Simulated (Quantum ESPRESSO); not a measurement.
Quantum ESPRESSO run on ZrNbCo4 (F-43m, 6 atoms in the cell): self-consistent single point.

Computed with LDA (PZ), PSlibrary PAW (LDA) pseudopotentials (plane waves; Quantum ESPRESSO).

```
CELL_PARAMETERS angstrom
      0.00000     3.40939     3.40939
      3.40939     0.00000     3.40939
      3.40939     3.40939     0.00000
ATOMIC_POSITIONS crystal
  Zr 0.00000 0.00000 0.00000
  Nb 0.75000 0.75000 0.75000
  Co 0.37469 0.37469 0.37469
  Co 0.87593 0.37469 0.37469
  Co 0.37469 0.37469 0.87593
  Co 0.37469 0.87593 0.37469
```

Reference input (self-consistent single point, DFT, LDA (PZ), plane waves, PSlibrary PAW (LDA) pseudopotentials): ecutwfc = 55 Ry; ecutrho = 330 Ry; occupations = smearing; smearing = marzari-vanderbilt; degauss = 0.0073499 Ry; nspin = 2; K_POINTS = automatic 5 5 5 0 0 0; conv_thr = 1e-10 Ry; mixing_beta = 0.4. This run's input differs from it in these lines:

```diff
@@ -17,4 +17,2 @@
   degauss = 0.0073499,
-  nspin = 2,
-  starting_magnetization(3) = 0.333,
 /
```

Output, abridged:

```
     Self-consistent Calculation

     iteration #  1     ecut=    55.00 Ry     beta= 0.40

     total energy              =   -1253.65249868 Ry
     estimated scf accuracy    <       2.42880722 Ry

     iteration #  2     ecut=    55.00 Ry     beta= 0.40

     total energy              =   -1252.76119184 Ry
     estimated scf accuracy    <      38.87460728 Ry

     iteration #  3     ecut=    55.00 Ry     beta= 0.40

     total energy              =   -1254.81418421 Ry
     estimated scf accuracy    <       0.51189688 Ry

   [... 13 blocks of this kind left out ...]

     iteration # 17     ecut=    55.00 Ry     beta= 0.40

     total energy              =   -1254.94712655 Ry
     estimated scf accuracy    <          1.5E-10 Ry

     iteration # 18     ecut=    55.00 Ry     beta= 0.40
     End of self-consistent calculation

     the Fermi energy is    15.7224 ev

!    total energy              =   -1254.94712655 Ry
     estimated scf accuracy    <          9.7E-11 Ry
     smearing contrib. (-TS)   =      -0.00127917 Ry
     internal energy E=F+TS    =   -1254.94584738 Ry

     convergence has been achieved in  18 iterations

     Forces acting on atoms (cartesian axes, Ry/au):

     atom    1 type  1   force =     0.00000000   -0.00000000   -0.00000000
     atom    2 type  2   force =     0.00000000    0.00000000    0.00000000
     atom    3 type  3   force =     0.00082889    0.00082889    0.00082889
     atom    4 type  3   force =     0.00082889   -0.00082889   -0.00082889
     atom    5 type  3   force =    -0.00082889   -0.00082889    0.00082889
     atom    6 type  3   force =    -0.00082889    0.00082889   -0.00082889

     Total force =     0.002871     Total SCF correction =     0.000007

          total   stress  (Ry/bohr**3)                   (kbar)     P=     -148.81
  -0.00101162   0.00000000   0.00000000         -148.81        0.00        0.00
   0.00000000  -0.00101162   0.00000000            0.00     -148.81        0.00
   0.00000000   0.00000000  -0.00101162            0.00        0.00     -148.81

   JOB DONE.
```

The run converged in 18 iterations. Against the reference run the free energy rises by 1.1 meV/atom, the pressure goes from -14.68 to -14.88 GPa, the largest force goes from 0.024 to 0.037 eV/Å and the net moment of 0.18 μB/atom is absent without spin. Both runs use a coarse 5×5×5 k-mesh for a d-band metal, so an energy difference this small, and the weak moment with it, would need denser meshes and a check of the smearing to be settled.

The starting cell comes from a database of computed structures (which also holds hypothetical and non-ambient phases and stackings), without a prior relaxation at this level. Spin polarisation is off. With a pressure of about -15 GPa the cell is away from its equilibrium volume at this level.

Cost on one core of a shared machine: roughly 2 min.
